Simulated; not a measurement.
Start from BPO4 (space group I-4, No. 82; a = 4.379 Å, c = 6.667 Å).

Levels (PAW): PBEsol (420 eV, without spin-orbit coupling); HSE06 (420 eV, no SOC).

The geometry is relaxed with PBEsol.

| Quantity | Result |
|---|---|
| PBEsol band gap | 7.33 eV |

Q: What does HSE06 give at this geometry for the band gap?

A: The band gap grows by 2.06 eV to 9.39 eV.

Single points use the geometry relaxed with PBEsol. HSE06 was sampled on its mesh, a few special points and the semilocal edge points, so its gap is an upper bound. Whether these cells are dynamically stable was not tested.
